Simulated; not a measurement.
Cu2ZnSnS4: stress against strain

Cu2ZnSnS4 (I-4, 18.809 Å³/atom and stress up to 0.01 GPa in the relaxed cell, c along z) under a strain ε along a (axis x), the other axes held. LDA in a plane-wave DFT program (PAW, default set), 420 eV, 9×9×9 Γ-centred mesh, Fermi-Dirac smearing 0.05 eV; ions are relaxed, or left where forces stay under 0.02 eV/Å, within the symmetry of each cell. Against the start cell, which lies near the measured one, the relaxed cell differs by -6.1 % in volume and -1.9 % in c; the values below rest on it. Stress is positive for a compressed cell.

Here s stands for strain and y for stress xx.

```csv
strain (%),stress xx (GPa)
-3.00,?
-1.50,1.77
-0.75,0.87
0.00,0.00
0.75,-0.85
1.50,-1.69
```

### Question
Fit y against s with a straight line, and predict the withheld value at s = -3.00.

### Answer
Means: s 0, y 0.020. About the means, the sum of products is -6.4800 and the sum of squares of s is 5.6250; the slope is their ratio. Least squares gives y = 0.020 - 1.1520·s. Residuals (row less fit): 0.022, -0.014, -0.020, -0.006, 0.018; standard error 0.022 (degrees of freedom: 3). The slope gives the elastic constant C11 = 115.2 ± 0.9 GPa (± standard error of the fit, which holds the terms cut off). At the withheld row, y = 0.020 - 1.1520 × (-3.00) = 3.476 GPa. The calculation gives 3.61 GPa, 0.134 GPa above the prediction (2.5 % of the range of y in the table). The row lies outside the fitted rows, so this is an extrapolation. From the scatter of the fitted rows alone, a prediction at this place has a standard error of 0.037 GPa, so the miss is 3.6 times that.

A polynomial of degree 2 through the 7 other runs of the series gives 3.61 there, so most of the miss is curvature that the fit leaves out. The start is a measured cell from the literature; how it stands against other phases or cation orders wasn't checked. Rows are the converged runs of the series near zero and its far end; series whose fitted rows scatter by over a few per cent of the range, as at a crossing or softening among them, aren't shown in this form, nor equations of state whose B0' disagrees with the runs' pressures. Most that stay on the fit to the last digits aren't either.
